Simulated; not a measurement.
A periodic model of liquid or glassy (it is in mid-quench) C60H16: The frame is taken from the quench, at a set temperature of 2537 K (mean kinetic temperature of the ramp that ends there 2864 K), run with the CHGNet potential and a short-range wall. The volume is set by the preparation, not predicted. It is a model cell: composition and starting density were chosen by hand, and all elements were melted together. Levels lie close to the Fermi energy in this frame, and no moments were tried. The stretch lasted under a few ps.

```yaml
crystal:
  lattice:
    - [8.41994, 0.00000, 0.00000]
    - [0.00000, 8.41994, 0.00000]
    - [0.00000, 0.00000, 8.41994]
  atoms:
    - { symbol: C, position: [0.87107, 0.02551, 0.52946] }
    - { symbol: C, position: [0.11385, 0.71466, 0.17125] }
    - { symbol: C, position: [0.14620, 0.86080, 0.44564] }
    - { symbol: C, position: [0.16907, 0.53378, 0.91738] }
    - { symbol: C, position: [0.72001, 0.66272, 0.62944] }
    - { symbol: C, position: [0.20346, 0.27214, 0.44207] }
    - { symbol: C, position: [0.31598, 0.24605, 0.58735] }
    - { symbol: C, position: [0.91698, 0.45345, 0.55236] }
    - { symbol: C, position: [0.93784, 0.98568, 0.69754] }
    - { symbol: C, position: [0.82852, 0.34990, 0.10010] }
    - { symbol: C, position: [0.82073, 0.11075, 0.23677] }
    - { symbol: C, position: [0.45735, 0.51549, 0.56159] }
    - { symbol: C, position: [0.68798, 0.66083, 0.79060] }
    - { symbol: C, position: [0.31325, 0.19075, 0.87377] }
    - { symbol: C, position: [0.27126, 0.47235, 0.75821] }
    - { symbol: C, position: [0.89197, 0.28032, 0.79621] }
    - { symbol: C, position: [0.64306, 0.98291, 0.94276] }
    - { symbol: C, position: [0.19930, 0.30210, 0.06889] }
    - { symbol: C, position: [0.35641, 0.04353, 0.77499] }
    - { symbol: C, position: [0.57332, 0.87512, 0.05588] }
    - { symbol: C, position: [0.97419, 0.74795, 0.87548] }
    - { symbol: C, position: [0.10525, 0.39364, 0.00671] }
    - { symbol: C, position: [0.76887, 0.62283, 0.08855] }
    - { symbol: C, position: [0.31947, 0.76825, 0.16078] }
    - { symbol: C, position: [0.67658, 0.76343, 0.14511] }
    - { symbol: C, position: [0.58881, 0.33794, 0.36926] }
    - { symbol: C, position: [0.90767, 0.37010, 0.67293] }
    - { symbol: C, position: [0.07513, 0.05076, 0.08446] }
    - { symbol: C, position: [0.18406, 0.44460, 0.43746] }
    - { symbol: C, position: [0.39016, 0.88935, 0.12633] }
    - { symbol: C, position: [0.51808, 0.20005, 0.10970] }
    - { symbol: C, position: [0.80576, 0.67756, 0.90046] }
    - { symbol: C, position: [0.27503, 0.31342, 0.74438] }
    - { symbol: C, position: [0.53401, 0.99996, 0.81182] }
    - { symbol: C, position: [0.60969, 0.46068, 0.47927] }
    - { symbol: C, position: [0.26644, 0.60819, 0.19340] }
    - { symbol: C, position: [0.07400, 0.66122, 0.96488] }
    - { symbol: C, position: [0.73426, 0.92082, 0.50077] }
    - { symbol: C, position: [0.02607, 0.51244, 0.42606] }
    - { symbol: C, position: [0.34568, 0.21954, 0.03007] }
    - { symbol: C, position: [0.54468, 0.57899, 0.85064] }
    - { symbol: C, position: [0.11081, 0.78148, 0.61101] }
    - { symbol: C, position: [0.03166, 0.68094, 0.48134] }
    - { symbol: C, position: [0.34129, 0.53537, 0.45164] }
    - { symbol: C, position: [0.38738, 0.56447, 0.29293] }
    - { symbol: C, position: [0.35792, 0.07712, 0.61433] }
    - { symbol: C, position: [0.88359, 0.08961, 0.81578] }
    - { symbol: C, position: [0.43238, 0.55054, 0.73384] }
    - { symbol: C, position: [0.12511, 0.17615, 0.16527] }
    - { symbol: C, position: [0.78672, 0.51226, 0.19151] }
    - { symbol: C, position: [0.97944, 0.83552, 0.72649] }
    - { symbol: C, position: [0.82001, 0.04441, 0.95029] }
    - { symbol: C, position: [0.90912, 0.02404, 0.08462] }
    - { symbol: C, position: [0.53592, 0.25653, 0.24096] }
    - { symbol: C, position: [0.92659, 0.35401, 0.94843] }
    - { symbol: C, position: [0.09031, 0.18286, 0.35889] }
    - { symbol: C, position: [0.75806, 0.51169, 0.51950] }
    - { symbol: C, position: [0.72738, 0.78429, 0.54046] }
    - { symbol: C, position: [0.05988, 0.77435, 0.33436] }
    - { symbol: C, position: [0.91543, 0.10544, 0.38581] }
    - { symbol: H, position: [0.22195, 0.95641, 0.40166] }
    - { symbol: H, position: [0.17203, 0.99965, 0.00497] }
    - { symbol: H, position: [0.62625, 0.13212, 0.04152] }
    - { symbol: H, position: [0.19402, 0.71807, 0.70238] }
    - { symbol: H, position: [0.83589, 0.24631, 0.20916] }
    - { symbol: H, position: [0.42849, 0.91845, 0.24935] }
    - { symbol: H, position: [0.61681, 0.96310, 0.50382] }
    - { symbol: H, position: [0.79584, 0.12261, 0.56577] }
    - { symbol: H, position: [0.75588, 0.48471, 0.29477] }
    - { symbol: H, position: [0.68875, 0.06343, 0.19952] }
    - { symbol: H, position: [0.43758, 0.01227, 0.52419] }
    - { symbol: H, position: [0.57279, 0.92894, 0.70830] }
    - { symbol: H, position: [0.85637, 0.88278, 0.11637] }
    - { symbol: H, position: [0.48704, 0.55192, 0.96151] }
    - { symbol: H, position: [0.92618, 0.47230, 0.89382] }
    - { symbol: H, position: [0.49243, 0.64294, 0.29696] }
```

All values below come from PBE-D3(BJ), scalar-relativistic without spin-orbit coupling (plane waves to 420 eV, PAW). Sampling: one k-point at (1/4, 1/4, 1/4); Fermi-Dirac width 0.1 eV; no spin polarisation. One k-point is coarse where levels lie close to the Fermi energy, as here: forces can move by some tenths of an eV/Å on a denser mesh.

Task: What static pressure (without the ions' kinetic part) does the frame have on this sampling and cutoff?

Result: 7.12 GPa

Task: What forces act on the atoms?

Result: 
```json
[
 {"atom": "C1", "Fx": "-1.26", "Fy": "1.60", "Fz": "1.17"},
 {"atom": "C2", "Fx": "1.28", "Fy": "-1.74", "Fz": "0.00"},
 {"atom": "C3", "Fx": "1.00", "Fy": "1.85", "Fz": "-0.41"},
 {"atom": "C4", "Fx": "1.56", "Fy": "-2.48", "Fz": "-1.82"},
 {"atom": "C5", "Fx": "1.00", "Fy": "-2.67", "Fz": "-3.01"},
 {"atom": "C6", "Fx": "1.33", "Fy": "3.23", "Fz": "2.81"},
 {"atom": "C7", "Fx": "-2.79", "Fy": "-4.35", "Fz": "-0.38"},
 {"atom": "C8", "Fx": "-1.18", "Fy": "1.32", "Fz": "-6.15"},
 {"atom": "C9", "Fx": "-2.88", "Fy": "3.06", "Fz": "-1.09"},
 {"atom": "C10", "Fx": "0.33", "Fy": "4.46", "Fz": "-0.86"},
 {"atom": "C11", "Fx": "1.02", "Fy": "-5.01", "Fz": "0.97"},
 {"atom": "C12", "Fx": "2.73", "Fy": "1.09", "Fz": "1.01"},
 {"atom": "C13", "Fx": "-1.16", "Fy": "-2.49", "Fz": "4.14"},
 {"atom": "C14", "Fx": "0.19", "Fy": "-1.59", "Fz": "-5.44"},
 {"atom": "C15", "Fx": "-1.31", "Fy": "5.28", "Fz": "5.82"},
 {"atom": "C16", "Fx": "1.15", "Fy": "-5.23", "Fz": "1.69"},
 {"atom": "C17", "Fx": "0.69", "Fy": "-0.64", "Fz": "0.21"},
 {"atom": "C18", "Fx": "5.48", "Fy": "-6.82", "Fz": "6.74"},
 {"atom": "C19", "Fx": "5.47", "Fy": "1.25", "Fz": "3.38"},
 {"atom": "C20", "Fx": "1.57", "Fy": "-2.04", "Fz": "2.16"},
 {"atom": "C21", "Fx": "-5.33", "Fy": "1.06", "Fz": "-2.65"},
 {"atom": "C22", "Fx": "-4.93", "Fy": "6.02", "Fz": "-5.70"},
 {"atom": "C23", "Fx": "-3.06", "Fy": "8.66", "Fz": "-3.66"},
 {"atom": "C24", "Fx": "-7.51", "Fy": "-9.91", "Fz": "-0.93"},
 {"atom": "C25", "Fx": "-0.99", "Fy": "0.82", "Fz": "-2.38"},
 {"atom": "C26", "Fx": "-2.18", "Fy": "-2.66", "Fz": "-3.49"},
 {"atom": "C27", "Fx": "0.94", "Fy": "-3.20", "Fz": "2.49"},
 {"atom": "C28", "Fx": "0.95", "Fy": "-1.63", "Fz": "-2.12"},
 {"atom": "C29", "Fx": "-0.40", "Fy": "-0.50", "Fz": "0.30"},
 {"atom": "C30", "Fx": "7.78", "Fy": "6.44", "Fz": "-1.61"},
 {"atom": "C31", "Fx": "-4.71", "Fy": "-2.24", "Fz": "-8.57"},
 {"atom": "C32", "Fx": "2.64", "Fy": "0.34", "Fz": "4.12"},
 {"atom": "C33", "Fx": "0.86", "Fy": "-4.43", "Fz": "-0.50"},
 {"atom": "C34", "Fx": "-2.09", "Fy": "-1.67", "Fz": "-1.16"},
 {"atom": "C35", "Fx": "-0.74", "Fy": "-2.18", "Fz": "0.29"},
 {"atom": "C36", "Fx": "0.39", "Fy": "5.07", "Fz": "-2.99"},
 {"atom": "C37", "Fx": "3.21", "Fy": "0.79", "Fz": "3.36"},
 {"atom": "C38", "Fx": "0.44", "Fy": "5.90", "Fz": "-2.28"},
 {"atom": "C39", "Fx": "2.46", "Fy": "-0.21", "Fz": "4.49"},
 {"atom": "C40", "Fx": "4.56", "Fy": "1.47", "Fz": "0.39"},
 {"atom": "C41", "Fx": "-1.16", "Fy": "0.96", "Fz": "-3.04"},
 {"atom": "C42", "Fx": "-1.80", "Fy": "-0.97", "Fz": "-0.58"},
 {"atom": "C43", "Fx": "0.14", "Fy": "-2.43", "Fz": "-4.70"},
 {"atom": "C44", "Fx": "-2.74", "Fy": "-1.98", "Fz": "-2.44"},
 {"atom": "C45", "Fx": "0.00", "Fy": "0.43", "Fz": "3.20"},
 {"atom": "C46", "Fx": "0.69", "Fy": "2.15", "Fz": "-1.96"},
 {"atom": "C47", "Fx": "1.98", "Fy": "4.52", "Fz": "-6.17"},
 {"atom": "C48", "Fx": "-1.39", "Fy": "-2.39", "Fz": "-2.89"},
 {"atom": "C49", "Fx": "-0.53", "Fy": "1.29", "Fz": "5.10"},
 {"atom": "C50", "Fx": "5.13", "Fy": "-7.45", "Fz": "-8.30"},
 {"atom": "C51", "Fx": "3.79", "Fy": "-2.32", "Fz": "0.84"},
 {"atom": "C52", "Fx": "-5.73", "Fy": "-2.83", "Fz": "0.88"},
 {"atom": "C53", "Fx": "-1.52", "Fy": "-2.33", "Fz": "5.49"},
 {"atom": "C54", "Fx": "2.54", "Fy": "6.74", "Fz": "12.29"},
 {"atom": "C55", "Fx": "0.13", "Fy": "2.77", "Fz": "3.40"},
 {"atom": "C56", "Fx": "-3.37", "Fy": "-1.82", "Fz": "-3.41"},
 {"atom": "C57", "Fx": "-2.65", "Fy": "2.61", "Fz": "3.91"},
 {"atom": "C58", "Fx": "0.28", "Fy": "-5.85", "Fz": "1.91"},
 {"atom": "C59", "Fx": "0.10", "Fy": "-0.56", "Fz": "2.01"},
 {"atom": "C60", "Fx": "4.52", "Fy": "1.02", "Fz": "-3.35"},
 {"atom": "H61", "Fx": "0.91", "Fy": "-0.02", "Fz": "0.65"},
 {"atom": "H62", "Fx": "-1.68", "Fy": "0.27", "Fz": "0.03"},
 {"atom": "H63", "Fx": "-2.25", "Fy": "2.08", "Fz": "0.59"},
 {"atom": "H64", "Fx": "-0.16", "Fy": "0.78", "Fz": "-2.30"},
 {"atom": "H65", "Fx": "-0.19", "Fy": "1.15", "Fz": "-1.01"},
 {"atom": "H66", "Fx": "-0.38", "Fy": "1.64", "Fz": "0.18"},
 {"atom": "H67", "Fx": "-1.15", "Fy": "1.55", "Fz": "-1.25"},
 {"atom": "H68", "Fx": "-0.63", "Fy": "1.33", "Fz": "0.85"},
 {"atom": "H69", "Fx": "-2.12", "Fy": "-0.47", "Fz": "6.50"},
 {"atom": "H70", "Fx": "2.84", "Fy": "0.93", "Fz": "2.41"},
 {"atom": "H71", "Fx": "-1.70", "Fy": "0.56", "Fz": "1.00"},
 {"atom": "H72", "Fx": "0.36", "Fy": "0.71", "Fz": "0.47"},
 {"atom": "H73", "Fx": "0.75", "Fy": "1.39", "Fz": "0.26"},
 {"atom": "H74", "Fx": "1.02", "Fy": "0.46", "Fz": "1.10"},
 {"atom": "H75", "Fx": "-1.29", "Fy": "0.71", "Fz": "1.02"},
 {"atom": "H76", "Fx": "0.76", "Fy": "-0.67", "Fz": "-1.00"}
]
```
(forces in eV/Å)
